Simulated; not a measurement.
Start from Sc in the hcp (Mg type) structure (space group P6_3/mmc, No. 194; a = 3.3194 Å, c = 5.1664 Å).

It is then changed as follows: a negative pressure, −1 GPa.

Levels (PAW): PBE (420 eV, no SOC); r2SCAN (500 eV, no spin-orbit coupling).

The geometry is relaxed with PBE.

```
Item            Result
------------  --------
PBE pressure  -1.0 GPa
```

With r2SCAN at the same geometry, the pressure increases by 0.6 GPa, from -1.0 GPa to -0.4 GPa.

Single points use the geometry relaxed with PBE. Their cutoffs differ, which shifts pressures a little. Load acts through the strain it causes; cell and atoms are relaxed under it. Stability against distortions was not tested. All final runs are without spin polarisation.
